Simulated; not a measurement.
**BeSe, response to strain**

The reference is BeSe in the zinc blende structure (space group F-43m, No. 216; a = 5.1776 Å). Axes: x, y, z lie along the cube axes.

Strains are applied to the cell and any free atomic positions relax; under biaxial strain the out-of-plane vector relaxes too.

The values are results of PBE (PAW; 420 eV plane waves; no SOC), not measurements.

| variant | volume per atom | smallest direct gap |
|---|---|---|
| base | 17.35 Å³ | 4.22 eV |
| biaxial strain −2.50 %, plane normal [111], relaxed out of plane | 16.66 Å³ | 4.16 eV |
| biaxial strain −2.08 %, plane normal [111], relaxed out of plane | 16.77 Å³ | 4.22 eV |
| biaxial strain −1.25 %, plane normal [111], relaxed out of plane | 17.00 Å³ | 4.27 eV |
| biaxial strain −0.42 %, plane normal [111], relaxed out of plane | 17.23 Å³ | 4.25 eV |
| biaxial strain +0.42 %, plane normal [111], relaxed out of plane | 17.47 Å³ | 4.14 eV |
| biaxial strain +0.83 %, plane normal [111], relaxed out of plane | 17.58 Å³ | 4.06 eV |
| biaxial strain +1.25 %, plane normal [111], relaxed out of plane | 17.70 Å³ | 3.98 eV |
| biaxial strain +1.67 %, plane normal [111], relaxed out of plane | 17.82 Å³ | 3.89 eV |
| biaxial strain +2.08 %, plane normal [111], relaxed out of plane | 17.94 Å³ | 3.81 eV |

No phonon test of stability was made.
